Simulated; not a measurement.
# Habitual settings against a tight run: Mo3Se2S4 (P3m1, 9 atoms in the cell)

Self-consistent single point on a slab of three layers, with vacuum along the third axis. Pressures are averages over the whole cell, vacuum included, and so aren't those of a bulk crystal.

```yaml
crystal:
  lattice:
    - [3.20102, 0.00000, 0.00000]
    - [-1.60051, 2.77217, 0.00000]
    - [0.00000, 0.00000, 28.27798]
  atoms:
    - { symbol: Mo, position: [0.00000, 0.00000, 0.11634] }
    - { symbol: Mo, position: [0.00000, 0.00000, 0.57830] }
    - { symbol: Mo, position: [0.33333, 0.66667, 0.34630] }
    - { symbol: Se, position: [0.33333, 0.66667, 0.51912] }
    - { symbol: Se, position: [0.33333, 0.66667, 0.63747] }
    - { symbol: S, position: [0.00000, 0.00000, 0.40029] }
    - { symbol: S, position: [0.33333, 0.66667, 0.06235] }
    - { symbol: S, position: [0.33333, 0.66667, 0.17035] }
    - { symbol: S, position: [0.00000, 0.00000, 0.29231] }
```

Method of the run: LDA (PW92), PAW files made with PBE (plane waves).

Base settings: basis.ecutwfc = 420 eV; kpoints.mp_grid.grid = 8 8 1; hamiltonian.xc = lda; hamiltonian.pseudopotentials = {kind: paw} (the program's default PAW files); scf.occupations.method = fixed.

Tight run (finer mesh or higher cutoff; not a proven limit): basis.ecutwfc: 420 eV → 590 eV; kpoints.mp_grid.grid: 8 8 1 → 11 11 2; scf.convergence.dr2_threshold: default (1e-07 eV) → 1e-09 eV. It gave top of the valence band (on the code's own zero) 5.41 eV; gap on the k-point mesh 1.00 eV; pressure -1.68 GPa; largest force (vector length) 0.075 eV/Å.

Quick runs, as changes from the base:
- A: the base itself
- B: basis.ecutwfc: 420 eV → 250 eV; kpoints.mp_grid.grid: 8 8 1 → 3 3 3; scf.occupations.method: fixed → cold; scf.occupations.width: default → 0.2 eV
- C: basis.ecutwfc: 420 eV → 250 eV; kpoints.mp_grid.grid: 8 8 1 → 6 6 6; scf.occupations.method: fixed → methfessel_paxton; scf.occupations.width: default → 0.136 eV
- D: kpoints.mp_grid.grid: 8 8 1 → 4 4 4; scf.occupations.method: fixed → fermi_dirac; scf.occupations.width: default → 0.272 eV
- E: basis.ecutwfc: 420 eV → 210 eV; kpoints.mp_grid.grid: 8 8 1 → 2 2 2; scf.occupations.method: fixed → gaussian; scf.occupations.width: default → 0.272 eV; scf.convergence.dr2_threshold: default (1e-07 eV) → 0.0001 eV

Energies are extrapolated to zero smearing width, which holds to low order in the width alone.

Gaps are read on each run's own mesh, which may miss the band edges. This holds for the tight run too: its gap is an upper bound at its level, and a smaller gap on a coarser mesh may come from k-points nearer the band edges.

The count of work is k-points × plane waves × bands × iterations; it is no time. 

Pressures in the table are the program's without its Pulay estimate, at a fixed set of plane waves; the tight run's value above holds the estimate.

The starting cell comes from a database of computed structures (which also holds hypothetical and non-ambient phases and stackings), without a prior relaxation at this level. Its lattice was rescaled by a random factor within 2.5 % of one.

```tsv
run	energy less tight (meV/atom)	pressure less tight (GPa)	largest miss in a force vector (eV/Å)	gap on the mesh less tight (eV)	count of work / tight
A	1.0	-0.01	0.001	0.083	0.15
B	290.2	-12.01	0.358	-0.278	0.065
C	308.5	-11.88	0.095	-0.173	0.21
D	-11.8	-0.13	0.031	0.445	0.22
E	1692.0	-39.38	0.434	0.271	0.015
```

Among the runs at the tight run's level, the energy misses run from 1.0 to 1692.0 meV/atom.

Left out of this page: 1 run of the series unsound by tests on forces, stress, charge or solver warnings.

Keys are those of the program.
